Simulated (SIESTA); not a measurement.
SIESTA 5.4.2, DFT, PBE, numerical atomic orbitals DZP, PseudoDojo PBE standard norm-conserving (rewritten from UPF to PSML): YN, supercell, atoms displaced (from the phase in space group 225, mp-2114) (N8Y8), 16 atoms. Basis and mesh were picked for this test and aren't claimed converged.

```json
{
 "cell": "6.93, 6.93, 6.93 Å; 60, 60, 60°",
 "distance_to_the_nearest_atom": "2.39 to 2.43 Å",
 "task": "scf",
 "k mesh": "4×4×4",
 "PAO.BasisSize": "DZP",
 "PAO.EnergyShift": "0.01 Ry",
 "ElectronicTemperature": "300 K",
 "MaxSCFIterations": "200",
 "SCF.Mixer.Method": "Pulay",
 "SCF.Mixer.Weight": "0.25",
 "SCF.Mixer.History": "6",
 "SCF.DM.Tolerance": "0.0001",
 "Diag.ParallelOverK": "true",
 "SolutionMethod": "diagon (default)",
 "Diag.Algorithm": "Divide-and-Conquer (default)",
 "SCF.Mix": "Hamiltonian (default)",
 "SCF.H.Tolerance": "0.001 eV (default)",
 "SCF.Mixer.Variant": "stable (default)",
 "k-points (reference run)": "44",
 "basis orbitals (reference run)": "256",
 "electrons (reference run)": "128",
 "real-space mesh (reference run)": "108×108×108"
}
```

```xyz
16
Lattice="0.0000 4.8967 4.8967 4.8967 0.0000 4.8967 4.8967 4.8967 0.0000" Properties=species:S:1:pos:R:3 pbc="T T T"
N      2.4621     2.4625     2.4715
N      4.8736     4.9038     2.4838
N      4.9226     2.4668     4.9196
N      7.3460     4.9012     4.9298
N      2.4450     4.8981     4.9091
N      4.9114     7.3463     4.9289
N      4.9141     4.9009     7.3259
N      7.3469     7.3655     7.3277
Y      4.9079     4.8971     0.0282
Y      2.4845     7.3052     4.8564
Y      2.4393     4.8822     7.3183
Y      4.8929     7.3178     7.3187
Y      4.8776     7.3099     2.4597
Y      2.4755     4.8802     2.4429
Y      2.4458     2.4787     4.8904
Y      4.9012     4.8897     4.9212
```

The reference run has MeshCutoff = 1000 Ry; it is not itself proven converged. One run each, on a shared machine, so no times are given.

Measured:

| setting | mesh | energy against the reference | difference in forces (largest component) | difference in pressure |
|---|---|---|---|---|
| the reference | 108×108×108 | — | — | — |
| MeshCutoff = 600 Ry | 90×90×90 | +0.016 meV/atom | 5.0 meV/Å | under 0.001 GPa |
| MeshCutoff = 400 Ry | 72×72×72 | +0.063 meV/atom | 3.5 meV/Å | 0.0049 GPa |
| MeshCutoff = 200 Ry | 50×50×50 | −0.12 meV/atom | 15 meV/Å | 0.036 GPa |
| MeshCutoff = 100 Ry | 36×36×36 | −6.2 meV/atom | 45 meV/Å | 0.18 GPa |

Predict the row for MeshCutoff = 300 Ry.

mesh: 60×60×60; energy against the reference: +0.14 meV/atom; difference in forces (largest component): 5.8 meV/Å; difference in pressure: 0.0041 GPa. Total energies are compared here; the mesh comes in steps, so neighbouring cutoffs can share one.
